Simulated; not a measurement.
A computed series for C: thickness series

Start from C in the diamond structure (space group Fd-3m, No. 227; a = 3.560 Å). Axes: x, y, z lie along the cube axes.

Free-standing slabs (2 atom(s) a layer) normal to [110] with 15 Å of vacuum; in-plane cell held at bulk. All runs are without spin polarisation. The thinnest slabs don't keep the diamond structure: one layer relaxes to straight, evenly spaced chains of atoms, and two layers to a buckled sheet in which each atom has three neighbours.

The values are results of r2SCAN (PAW, no spin-orbit coupling), earlier PAW set, not measurements.

Notes on the quantities. excess energy per area of both faces: slab less bulk energy over the cell's area: twice a surface energy; uncertain by up to 0.3 J/m².

```csv
case,shortest interatomic distance,band gap,thickness between the outermost nuclei,excess energy per area of both faces
base,1.542 Å,4.36 eV,–,–
1 layer,1.259 Å,–,–,–
2 layers,1.305 Å,zero,0.58 Å,5.6 J/m²
3 layers,?,zero,2.26 Å,11.1 J/m²
4 layers,1.426 Å,zero,3.42 Å,?
5 layers,1.430 Å,zero,4.71 Å,11.3 J/m²
6 layers,1.429 Å,zero,5.95 Å,11.2 J/m²
7 layers,1.429 Å,zero,7.21 Å,11.3 J/m²
```

Q: What belongs in the blanks?

A: 
- 3 layers, shortest interatomic distance: 1.438 Å
- 4 layers, excess energy per area of both faces: 10.6 J/m²

Slab and bulk use different k-meshes, which limits the precision of the excess energy. Whether these cells are dynamically stable was not tested. A zero or small gap of C can be the functional's error rather than a property of the material.
